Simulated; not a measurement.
Base system: WSe2 in the 2H-MoS2 type structure (space group P6_3/mmc, No. 194; a = 3.230 Å, c = 12.411 Å; layered, stacked along the Cartesian z axis).

It is then changed as follows: the layers are restacked (one layer a cell, next layer not shifted, start P-6m2; a/√3 is a third of the long diagonal of a hexagonal layer's cell, and shifts in brackets are in units of the in-plane vectors) and relaxed.

Levels (PAW, earlier PAW set): PBEsol-D3(BJ) (420 eV, spin-orbit coupling left out); PBEsol+SOC (420 eV, with spin-orbit coupling).

The geometry is relaxed with PBEsol-D3(BJ).

| Item | Result |
|---|---|
| PBEsol-D3(BJ) band gap | 1.13 eV |
| PBEsol-D3(BJ) smallest direct gap | 1.77 eV |
| PBEsol-D3(BJ) gap character | indirect, A → K–Γ (47 % along) |

Q: What does PBEsol+SOC give at this geometry for the band gap, smallest direct gap, gap character and hole mass?

A: The band gap shrinks by 0.31 eV to 0.82 eV; the smallest direct gap falls by 0.368 eV, from 1.77 eV to 1.41 eV; the gap character (in this cell's own zone, which can be folded) becomes indirect, H → K–Γ (47 % along) (PBEsol-D3(BJ): indirect, A → K–Γ (47 % along)); the hole mass comes out as 1.3 mₑ along c, 0.37 mₑ across (at H).

Single points use the geometry relaxed with PBEsol-D3(BJ). The spin-orbit shifts are approximate. Spin-orbit coupling, missing from the scalar runs, can matter with W. Effective masses come from finite differences of ±0.01 Å⁻¹. Whether these cells are dynamically stable was not tested. Labels are those of the standard path for the cell's own space group.
